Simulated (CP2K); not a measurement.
CP2K run on BaCd2Sb2 (P-3m1, 5 atoms in the cell): self-consistent single point.

Method: PBEsol, GPW, DZVP-MOLOPT-SR-GTH basis, GTH-PBE potentials (GTH_POTENTIALS) run with CP2K.

```
CELL_PARAMETERS angstrom
      4.83140     0.00000     0.00000
     -2.41570     4.18412     0.00000
      0.00000     0.00000     8.15887
ATOMIC_POSITIONS crystal
  Ba 0.00000 0.00000 0.00000
  Cd 0.66667 0.33333 0.63284
  Cd 0.33333 0.66667 0.36716
  Sb 0.66667 0.33333 0.26539
  Sb 0.33333 0.66667 0.73461
```

Reference input (self-consistent single point, DFT PBEsol, GPW, DZVP-MOLOPT-SR-GTH basis, GTH-PBE potentials (GTH_POTENTIALS)): CUTOFF = 500 Ry; REL_CUTOFF = 60 Ry; SMEAR/METHOD = GAUSSIAN; SIGMA = 0.1 eV; KPOINTS/SCHEME = MONKHORST-PACK 7 7 4; GAMMA_CENTERED = T; XC_FUNCTIONAL = PBE:PBESOL; Ba/BASIS_SET = DZVP-MOLOPT-SR-GTH; Ba/POTENTIAL = GTH-PBE-q10; Cd/BASIS_SET = DZVP-MOLOPT-SR-GTH; Cd/POTENTIAL = GTH-PBE-q12; Sb/BASIS_SET = DZVP-MOLOPT-SR-GTH. This run's input differs from it in these lines:

```diff
@@ -40,4 +40,3 @@
     &KPOINTS
-      SCHEME MONKHORST-PACK 7 7 4
-      GAMMA_CENTERED T
+      SCHEME MONKHORST-PACK 4 4 2
     &END KPOINTS
```

The program printed (abridged):

```
 SCF WAVEFUNCTION OPTIMIZATION

  Step     Update method      Time    Convergence         Total energy    Change
     1 NoMix/Diag. 0.30E+00      -     2.19802525      -128.8775006711 -1.29E+02
     2 Broy./Diag. 0.30E+00      -     0.03295056      -129.5703358716 -6.93E-01
     3 Broy./Diag. 0.30E+00      -     0.10605965      -128.8094967891  7.61E-01
     4 Broy./Diag. 0.30E+00      -     0.02063250      -128.3374540243  4.72E-01
     5 Broy./Diag. 0.30E+00      -     0.01139903      -128.4380524345 -1.01E-01
     6 Broy./Diag. 0.30E+00      -     0.00205255      -128.5143496571 -7.63E-02
   [... 7 lines left out ...]
    14 Broy./Diag. 0.30E+00      -     0.00003974      -128.5360183103  3.16E-05
    15 Broy./Diag. 0.30E+00      -     0.00000757      -128.5360060894  1.22E-05
    16 Broy./Diag. 0.30E+00      -     0.00001114      -128.5359743394  3.18E-05
    17 Broy./Diag. 0.30E+00      -     0.00000087      -128.5359694091  4.93E-06
  *** SCF run converged in    17 steps ***

  Overlap energy of the core charge distribution:               0.00000000064785
  Self energy of the core charge distribution:               -223.86120550557450
  Core Hamiltonian energy:                                     63.08490050097615
  Hartree energy:                                              51.77476145932759
  Exchange-correlation energy:                                -19.53442586448007
  Smearing free energy correction:                             -0.00000000002660
  Fermi energy:                                                 0.19762157264072

  Total energy:                                              -128.53596940912962
  Total energy (extrapolated to sigma->0):                   -128.53596940911632

   [... lines left out ...]

 STRESS| Analytical stress tensor [bar]
 STRESS|                        x                   y                   z
 STRESS|      x       -4.91702971817E+03   1.99379800607E+03  -4.60854821364E+02
 STRESS|      y        1.99379800607E+03  -2.61474480097E+03   2.66180915464E+02
 STRESS|      z       -4.60854821364E+02   2.66180915464E+02  -5.08029306442E+03
 STRESS| 1/3 Trace                                            -4.20402252785E+03
```

The run converged in 17 iterations. Against the reference run the free energy falls by 7.3 meV/atom, the pressure goes from -0.34 to -0.42 GPa, the xx stress (positive for compression) goes from -0.17 to -0.49 GPa, the largest force goes from 0.066 to 0.077 eV/Å and a gap of 0.80 eV appears between the levels on the mesh, where there was none. That gap is an artefact of the sampling, not the crystal's band gap: the even 4 4 2 mesh is coarse and misses Γ, which the reference mesh includes. Without Γ-centring it also breaks the threefold symmetry of the hexagonal cell, hence the unequal xx and yy stresses and the false shear terms.

The starting cell comes from a database of computed structures (which also holds hypothetical and non-ambient phases and stackings), without a prior relaxation at this level. Values carry the incompleteness of an atom-centred basis. The potentials were made for another functional than the one used.

Cost on one core of a shared machine: roughly 60 s.
